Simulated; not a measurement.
The reference is MoS2 in the 3R-MoS2 type structure (space group R3m, No. 160; a = 3.116 Å, c = 17.356 Å (hexagonal axes); layered, stacked along the Cartesian z axis).

Structures relaxed with Kohn–Sham DFT with the PBEsol-D3(BJ) functional, run with PAW and 420 eV plane waves, no spin-orbit coupling.

Base:

Simulated powder pattern, Cu Kα1, λ = 1.54056 Å (kinematic, ideal powder, no thermal factors, no anomalous dispersion; the 8 strongest lines at most, above 2 %, up to 2θ = 90°):

```
2θ (°)  I/Imax (%)    hkl
------  ----------  -----
15.30          100  (003)
33.59           39  (101)
34.79           37  (012)
39.29           53  (104)
42.39           53  (015)
49.91           27  (107)
59.27           26  (110)
61.60           14  (113)
```

After one change:

Simulated powder pattern, Cu Kα1, λ = 1.54056 Å (kinematic, ideal powder, no thermal factors, no anomalous dispersion; the 8 strongest lines at most, above 2 %, up to 2θ = 90°):

```tsv
2θ (°)	I/Imax (%)
16.87	81
34.90	63
36.31	68
41.55	100
45.14	75
52.23	22
61.66	40
84.99	33
```

### Question
What was done to the base?
A) S → Cl
B) S → Pb
C) S → P

### Answer
C, S → P. Its volume per atom is 13.70 Å³ against 16.21 Å³, and its space group is R3m (No. 160). On relaxing, the layers closed up: P atoms of neighbouring layers are 2.50 Å apart, so MoP2 here is no longer a van der Waals layered crystal like the base.

Whether these cells are dynamically stable was not tested. As relaxed here, MoP2, MoPb2 and MoCl2 are hypothetical phases, not in the database extracts checked. No Hubbard U is applied, and correlation can decide whether such a compound is a metal. The final runs are not spin-polarised. MoPb2 changed shape or symmetry markedly on relaxing and may have left the parent's structure type. MoPb2 and MoCl2 have a high density of states at the Fermi level and may be magnetic at this level.
